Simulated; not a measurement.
Consider the strain energy of Ge, cell A over cell B. The value is E(A) − E(B), in meV per atom.

A: Ge (Imma), 4 atoms in the cell, strained: lattice held at the given values, k-point mesh 5×7×8 on the run's own vectors.
```yaml
crystal:
  lattice:
    - [5.89700, 0.00000, 0.00000]
    - [0.00000, 4.16981, 0.00000]
    - [0.00000, 0.00000, 3.83866]
  atoms:
    - { symbol: Ge, position: [0.00590, 0.00000, 0.00000] }
    - { symbol: Ge, position: [0.24410, 0.50000, 0.00000] }
    - { symbol: Ge, position: [0.50590, 0.50000, 0.50000] }
    - { symbol: Ge, position: [0.74410, 0.00000, 0.50000] }
```

B: Ge (diamond, Fd-3m), 2 atoms in the cell, k-point mesh 10×10×10 on the run's own vectors.
```xyz
2
Lattice="0.0000 2.8799 2.8799 2.8799 0.0000 2.8799 2.8799 2.8799 0.0000" Properties=species:S:1:pos:R:3 pbc="T T T"
Ge     2.8799     2.8799     2.8799
Ge     4.3199     4.3199     4.3199
```

All numbers come from an electronic-structure code, plane waves with PAW, the program's default PAW set, cutoff 420 eV, 500 eV for r2SCAN. The structures are at rest with PBE, within the held lattices; other levels are single points on them. HSE06 runs on coarser k-point meshes, mended by the PBE difference between the two meshes. Neutral cells; Fermi-Dirac smearing of at most 0.05 eV in the solids, energies taken to zero width. The lattices are those relaxed with PBE or held as stated, so at other levels the solids can be strained, which adds to the spread. A dispersion term (D3(BJ), or D4 for r2SCAN) was computed beside these levels and is taken off wherever the name lacks it. Static lattices, no vibrational contributions. The state moves with the level: A is free of partly filled levels with HSE06 but metallic or partly filled with PBE.

Question: What is the computed value (HSE06)?

Answer: 39 meV/atom for A less B, so Ge (diamond, Fd-3m) (B) lies lower.

Question: List the value at the remaining levels and say how far they part.

Answer: 
```csv
Level,value (meV/atom),less HSE06
PBE,35,-4
r2SCAN,36,-3
```

The levels span only 4 meV/atom, too little to tell them apart.
